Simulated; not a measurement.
Structure of amorphous Nb₂₄O₆₀ (periodic cell):

```
Nb2O5
1.0
   10.93330    -0.00832    -0.09365
   -0.00832    10.82671    -0.14223
   -0.09365    -0.14223    10.91358
Nb O
24 60
Cartesian
  3.62689   0.01556   7.25446
  8.40733   4.96472   7.41596
  8.30422  -0.08462   8.19781
  5.62186   0.25930   1.96303
  5.28668   4.42357  -0.08787
  5.07880   3.42697   3.64450
  6.52913   8.87463   6.37927
  4.77590   6.41755   7.99238
  7.18224   6.20088   4.11764
  2.60222   8.80914   9.99295
  8.55964   2.66882   3.03566
 10.72979   7.79304   7.88345
  8.99839   4.78315   0.08387
  1.15517   0.73016   1.83211
  1.23363   3.98251   3.57108
 10.34478   7.17709   2.25930
  5.73427   2.79879   7.41918
  2.84902   8.58227   2.19139
 10.17030   1.98767   5.75125
  3.49786   6.55828   4.53136
  1.60252   3.53794  10.67484
  8.66092  10.50110   0.84137
  0.81007   9.49730   4.75492
  1.83360   4.38007   7.13524
  6.71467   9.84297   8.27203
  2.06755  10.06683   0.52858
  5.24143   5.89564   9.70906
  7.32876   3.98821   3.47660
  7.05983   1.57411   7.68249
  3.29466   3.55141   3.88979
  1.53775   1.97413   3.08059
  5.04038  10.04645   6.15749
  9.72841   1.14951   7.33372
  6.42771   7.34299   7.51874
  9.19037   3.40910   1.35801
  5.13968   3.81307   1.74249
  7.71595   1.14777   2.15718
  0.98799   7.98821   9.46191
  9.40718   3.70649   6.58328
  8.17951   5.83102   5.57070
  8.65514   0.15104  10.09023
  0.53269   8.39732   6.38802
  8.57617   1.74019   4.77257
 -0.02114   4.30539  10.58671
  7.14393   4.97121   0.35556
  3.20988  10.27050   8.85289
  8.65270   4.22635   9.15950
  1.00274   3.09848   5.89975
 10.34465   3.16911   3.77086
  4.26524   7.21670   6.04384
  6.50149   4.63584   7.50573
  1.63290  10.11580   3.01039
  6.59615   7.93861   4.68998
  9.54969   8.99109   1.18228
  2.06475   5.37230   4.95317
  2.41698   8.19876   4.25612
  1.70318   3.37519   8.70184
  9.64844   6.45201   0.56364
  5.44788   3.04679   9.51456
 10.25006   0.76977   1.74414
  3.60525   8.02042   0.36478
  1.60626   1.88688   0.32369
  9.69343   9.27098   8.23356
 -0.02390   0.32727   5.09871
  8.11126   9.79787   6.19906
  8.34445   6.73867   2.83909
  6.91733   9.82443   1.03252
 10.45021   8.50727   3.76271
  0.02891   5.67656   3.21841
  1.12053   7.72809   1.74432
  3.24536   4.46607  10.72301
  0.87847   5.84153   7.53506
  9.26731   6.59484   7.93356
  2.23154  10.50791   6.04280
  3.81714   6.98028   2.67443
  5.38371   1.58201   3.36890
  5.27858   5.48178   4.17682
  4.88360   0.98219   0.58820
  3.71422   4.85836   7.34788
  4.29644   9.82201   2.42943
  3.61109   7.68831   8.58917
  3.99612   1.83309   7.40525
  1.63782   4.20022   1.84627
  5.62822   3.00719   5.58766
```

Methods: PBE, scalar-relativistic without spin-orbit coupling; r2SCAN, scalar-relativistic without spin-orbit coupling. Neutral PBE cell, relaxed at the zone centre alone; sampling for its pressure and energy: a 2×2×2 Γ-centred mesh; Fermi-Dirac width 0.02 eV; no spin polarisation.

Preparation: random packing, a CHGNet melt and quench, and a DFT relaxation. O atoms were pushed apart under 1.9 Å during the dynamics, to hinder bonds among them. The hot cell started wider than the set density and was brought back towards it in steps. It is the lowest in DFT energy of 4 quenches. It is a model cell: composition and starting density were chosen by hand, and all elements were melted together. No dispersion term was used. A short ab initio anneal came between quench and relaxation. Its density started from a set value of 4.10 and ended at 4.10 g/cm³. The simulated quench (nominally 84 K/ps over its main leg) is rapid and tends to freeze in more defects than a deposited or slowly cooled glass has. Values belong to this one cell and scatter from quench to quench. The volume was held where the preparation left it and the shape relaxed.

### Question
Give the pressure, the energy against reference phases and the spacing of the highest filled and lowest empty levels.

### Answer

```yaml
Pressure on a 2×2×2 Γ-centred mesh: 0.74 GPa
Largest force and stress component on that mesh (the relaxation ran on the zone centre alone): 0.11 eV/Å and 0.8 GPa
Energy relative to Nb2O5 (C2/m) (lowest mix at this level among the phases computed, not always the ambient ones): 79 meV/atom
Level gap on a 2×2×2 Γ-centred mesh (PBE): 2.78 eV
Level gap at the zone centre (PBE): 2.88 eV
Level gap at the zone centre (r2SCAN): 3.26 eV
Distance between the nearest levels spread over more than a fifth of the atoms or a third of the atoms of their main element (six at least) (PBE, zone centre): 2.97 eV
```

### Question
At PBE and the zone centre, how localised are the states just below and above the Fermi level (participation number: the atoms over which a state spreads)?

### Answer
The highest filled state is spread over 10.8 atoms' worth, largest on O36, with weights by element (charge in smoothed Voronoi cells) O 0.97, Nb 0.03. The lowest empty state is spread over 14.4 atoms' worth, largest on Nb19, with weights by element (charge in smoothed Voronoi cells) Nb 0.69, O 0.31.

At PBE the levels at the filled edge of the gap are localised (band-tail or defect states).

Bonds are counted up to Nb-Nb 3.12 Å, Nb-O 2.62 Å, O-O 1.58 Å. Two cations that share two anions don't count as bonded, nor two that share one unless they lie closer than Nb-Nb 3.04 Å.

A PBE run started with 1 μB on atoms that lack a bond or may hold spare charge lost its moments; other starts weren't tried.
